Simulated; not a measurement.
An input (r2SCAN (PAW, scalar-relativistic without spin-orbit coupling), earlier PAW set):

Input:
```yaml
crystal:
  lattice:
    - [0, 1.8893747671, 1.8893747671]
    - [1.8893747671, 0, 1.8893747671]
    - [1.8893747671, 1.8893747671, 0]
  atoms:
    - { symbol: Ir, position: [0, 0, 0] }
basis: { ecutwfc: 500, ecutrho_ratio: 4, xc_grid: 4, fft_grid_basis: typed }
kpoints: { mp_grid: { grid: [21, 21, 21] } }
hamiltonian:
  xc: r2scan
  dispersion: none
  pseudopotentials: { paw: { folder: ./paw }, kind: paw }
scf: { occupations: { method: fermi_dirac, width: 0.05 } }
relax: { f_tol: 0.01, max_steps: 60, cell: { stress_tol: 0.02, p_target: 30 } }
output: { forces: true, stress: true }
checkpoint: { write: state.ck, write_every: 1000 }
```

Task: Which symmetry and how many k-points will the program report, and about how many plane waves at Γ?

Result: Space group Fm-3m (ITA 225) with 48 operations, k-points 286 of 9261, and 331 plane waves at Γ.

Task: And the cubic lattice constant once the cell is relaxed at the target pressure?

Result: 3.760 Å.

Load acts through the strain it causes; cell and atoms are relaxed under it. Whether these cells are dynamically stable was not tested. Competing high-pressure phases were not computed. The final runs are not spin-polarised. The cell was made from Ir in the fcc (Cu type) structure (space group Fm-3m, No. 225) by this change: pressure 30 GPa.
